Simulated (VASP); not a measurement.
# SrCl2: transverse stress against strain

SrCl2 (fluorite, Fm-3m, 29.066 Å³/atom and stress up to 0.07 GPa in the relaxed cell, cube axes along x, y and z) under a strain ε along a cube axis (axis z), the other axes held. PBE in VASP (plane waves, PAW), 480 eV, 8×8×8 Γ-centred mesh, Gaussian smearing 0.05 eV; ions are relaxed, or left where forces stay under 0.02 eV/Å, within the symmetry of each cell. Stress is positive for a compressed cell.

Here s stands for strain and y for stress xx.

```
strain (%)  stress xx (GPa)
----------  ---------------
-1.50                  0.35
-1.00                  0.25
-0.50                  0.16
0.00                   0.07
0.50                  -0.02
1.00                  -0.10
1.50                  -0.18
3.00                      ?
```

Fit y of the 7 rows that show it with a straight line. Means: s 0, y 0.076. About the means, the sum of products is -1.2350 and the sum of squares of s is 7.0000; the slope is their ratio. Least squares gives y = 0.076 - 0.1764·s. Residuals (row less fit): 0.009, -0.002, -0.004, -0.006, -0.008, 0.000, 0.009; standard error 0.008 (degrees of freedom: 5). The slope gives the elastic constant C12 = 17.6 ± 0.3 GPa (± standard error of the fit, which holds the terms cut off).

Task: Estimate the missing y (s = 3.00); what did the run itself give?

Result: y = 0.076 - 0.1764 × 3.0 = -0.453 GPa. The calculation gives -0.41 GPa, 0.043 GPa above the prediction (5.7 % of the range of y in the table). The row lies outside the fitted rows, so this is an extrapolation. From the scatter of the fitted rows alone, a prediction at this place has a standard error of 0.012 GPa, so the miss is 3.6 times that.

A polynomial of degree 2 through the 12 other runs of the series gives -0.41 there, so most of the miss is curvature that the fit leaves out. Rows are the converged runs of the series near zero and its far end, less any whose ions stayed unrelaxed beside relaxed ones; series whose fitted rows scatter by over a few per cent of the range, as at a crossing or softening among them, aren't shown in this form. Most that stay on the fit to the last digits aren't either.
